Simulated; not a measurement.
The starting structures come from a database of crystals and need not be the phases stable at ambient conditions.

Input:

```
InP
1.0
    4.16811     0.00000     0.00000
    0.00000     6.83999     0.00000
    2.08406     0.00000     3.60969
In P
2 2
Direct
  0.66667   0.49980   0.66667
  0.33333   0.99980   0.33333
  0.66667   0.12520   0.66667
  0.33333   0.62520   0.33333
```

Space group of this cell: P6_3mc, wurtzite. The cell is taken as given.

Calculation: r2SCAN (plane waves, PAW).

The current runs along the normal of the first two printed vectors; no spin-orbit coupling. Scaled by the factor s: the length along the current (ions clamped). Meshes 8×6×8 and 8×6 across the current in all rows.

```csv
s,mean pressure (GPa),band gap (eV)
0.97,2.4,?
1.00,0.1,1.11
1.03,-1.7,0.89
```

Q: Take the slope of the band gap against ln s from the two given rows, extrapolate to s = 0.97, and say what the run there gives.

A: Slope = (0.89 − 1.11) / ln 1.03 = -7.44 eV. The line gives 1.11 + (-7.44) × ln 0.97 = 1.34 eV. The run gives 1.19 eV, 0.15 eV under the line, 65 % of the predicted step.
